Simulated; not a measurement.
Consider the following.

```yaml
crystal:
  lattice:
    - [-0.03186, 1.74770, 1.74770]
    - [1.74770, -0.03186, 1.74770]
    - [1.74770, 1.74770, -0.03186]
  atoms:
    - { symbol: C, position: [0.99959, 0.99959, 0.99959] }
    - { symbol: C, position: [0.25041, 0.25041, 0.25041] }
```

Level of theory: r2SCAN, rigid bands (plane waves, PAW, scalar-relativistic). Condition of this run: uniaxial stress along [111] of 33 GPa (compression positive) (the target of the relaxation). Cell: cell and atoms relaxed with PBEsol, then loaded as said.

Q: Predict the hole conductivity mass (n e² τ/σ) at 300 K, with σ averaged over directions.

A: 0.42 mₑ. The mass depends on direction: under this load holes are much lighter along [111] than across it.

Q: Predict the electron conductivity mass (n e² τ/σ) at 300 K, with σ averaged over directions.

A: 0.39 mₑ. Electrons are somewhat heavier along [111] than across it.

Q: And the band gap?

A: 4.31 eV at this level; semilocal functionals usually fall short of the measured gap.

Rigid bands, one relaxation time for all states, no polarons. Spin-orbit coupling is left out. Geometry: cell and atoms relaxed with PBEsol.
